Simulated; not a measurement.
Pressure series in Cr2As

Start from Cr2As (space group P4/nmm, No. 129; a = 3.499 Å, c = 6.221 Å; ferrimagnetic).

Cell and atoms are relaxed at each pressure.

Method: Kohn–Sham DFT with the PBEsol functional, run with PAW and 420 eV plane waves, no spin-orbit coupling.

```
P (GPa)  V (Å³/atom)
-------  -----------
-2.00         12.837
-1.00         12.765
0.30          12.677
0.70          12.650
1.50          12.598
2.99          12.503
4.99          12.384
7.49          12.243
9.99          12.112
```

A third-order Birch–Murnaghan fit to these points gives V₀ = 12.70 Å³/atom, B₀ = 188 GPa and B₀′ = 5.1. At pressure 10 GPa the volume is 95.4 % of V₀.

Other magnetic orders, which the real material may have, were not ruled out. Load acts through the strain it causes; cell and atoms are relaxed under it. No phonon test of stability was made. Competing high-pressure phases were not computed. Starting moments died away, wholly or in part, for the base; another magnetic solution may exist.
